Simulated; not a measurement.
Substrate model: Mo(110), 3x3 cell, 3 layers, lowest layer fixed; cell 9.4 x 8.1 Å at 55°; about 4 Å thick over the host's atoms, 9 atoms held. The numbers are results of PBE-D3(BJ) (plane waves to 420 eV, PAW), not measurements. Sampling: 4x4x1 k points. The slab states were run without spin polarisation. No Hubbard U. Results hold for this slab, coverage and mesh. Barriers come from a climbing-image nudged elastic band between relaxed ends, or a saddle search from its top (force threshold 0.05 eV/Å), without zero-point or thermal terms. A partial Hessian shows a single imaginary mode at the top, within the atoms moved. The ends were relaxed from one prepared geometry each.

The reaction: the adsorbed fragment of B2H6 loses a further H (ending with Mo(9)-H(a5), Mo(15)-H(a5), Mo(18)-H(a4), Mo(24)-H(a5)). It starts from the product of an earlier step (B2H6 dissociates at its B-H bond, H on Mo and B on Mo (to a Mo site 2.7 Å from the first)). On the way H(a4), already on the metal, also moves to another site, before the top of the path, so the energies cover both moves. Bonds to break: B(a0)-H(a5). Bonds to form or keep: Mo(9)-H(a5).

Relaxed start, atoms near the reaction:

```
atom     x (Å)   y (Å)  z (Å)
------  ------  ------  -----
Mo(0)    4.672  -6.614  5.420
Mo(1)    1.564   0.007  3.165
Mo(3)    6.312  -4.427  5.318
Mo(4)    3.151   2.205  3.111
Mo(6)    3.137  -8.874  5.295
Mo(7)   -0.001  -2.199  3.171
Mo(9)    3.146   0.024  5.364
Mo(10)  -0.004  -6.660  3.148
Mo(12)   0.018  -4.421  5.281
Mo(13)   1.553  -4.420  3.141
Mo(15)   1.570  -2.253  5.350
Mo(16)   3.125  -2.219  3.195
Mo(18)   1.536  -6.657  5.300
Mo(19)   3.107  -6.638  3.120
Mo(21)   3.098  -4.445  5.323
Mo(22)   4.691  -4.441  3.149
Mo(24)   4.693  -2.243  5.393
Mo(25)   6.260  -2.223  3.151
B(a0)    6.125  -6.021  7.013
B(a1)    4.821  -4.623  6.914
H(a2)    3.100  -7.264  6.384
H(a3)    6.736  -6.093  8.048
H(a4)    3.183  -1.594  6.442
H(a5)    5.344  -7.095  7.088
H(a6)    5.691  -3.506  6.849
H(a7)    4.256  -4.487  7.968
```

Problem. What does the calculation give for this step?

Solution. Barrier 0.34 eV forward and 0.52 eV back, reaction energy -0.18 eV.

Problem. How long are the bonds that change, at the top of the path?

Solution. 
| pair | start (Å) | top (Å) | end (Å) |
|---|---|---|---|
| Mo(0)-H(a5) | 1.86 | 2.63 | 3.78 |
| Mo(9)-H(a5) | 3.07 | 1.86 | 2.04 |
| Mo(15)-H(a4) | 2.06 | 3.71 | 3.84 |
| Mo(15)-H(a5) | 2.67 | 1.93 | 1.93 |
| Mo(18)-H(a4) | 3.62 | 1.99 | 1.92 |
| Mo(24)-H(a5) | 4.74 | 3.23 | 1.93 |
| B(a0)-H(a5) | 1.33 | 1.76 | 2.83 |
